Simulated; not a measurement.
H interstitial (zinc-blende CdSe host)

The numbers are results of PBE, PAW (plane waves to 420 eV), not measurements. The supercell holds 64 host sites (2×2×2 repeats of a cell of 8 atoms), with a 2×2×2 shifted k-point sampling for the final energies. Site at the start: void with 4Se nearest. Finite-size correction: monopole term and site-potential alignment. Dielectric constants: PBE linear response of the host. Host gap at this level: 0.49 eV. Finite-size and sampling errors can reach tenths of an eV here. The semilocal functional narrows the gap, so deep levels can fall outside it. Spin–orbit coupling is left out. Each state is the lowest found from its start.

The name describes the start; the neighbours show where the atoms ended.

Charges with a result: +1, 0, −1. Others weren't obtained, and one of them could lie lower, also by skipping a charge.

| charge | moment (μB) | largest move off a lattice site (Å) | neighbours of the last H atom of the defect at the end (Å) | image correction with alignment (eV) |
|---|---|---|---|---|
| +1 | not spin-polarised | 0.64 | Se 1.48, Cd 2.90, Cd 2.91, Cd 2.91, Se 3.06, Se 3.08, Se 3.08 | 0.13 |
| 0† | quenched | 0.66 | Se 1.48, Cd 2.91, Cd 2.91, Cd 2.91, Se 3.07, Se 3.07, Se 3.08 | 0.01 |
| −1† | not spin-polarised | 0.64 | Se 1.48, Cd 2.90, Cd 2.91, Cd 2.91, Se 3.06, Se 3.07, Se 3.09 | 0.03 |

† Not settled in this cell, so no level is given: charge 0: a level filled in part, carriers not clearly localised, level within 0.1 eV of a band edge or past it; charge −1: carriers not clearly localised, level within 0.1 eV of a band edge or past it.

Starting moments that weren't kept: charge 0 began with 1 μB and ended with 0.0.

No other site or start that was run ended lower by more than 0.1 eV.

Flagged in the runs: a strain field that reaches the edge of the cell.
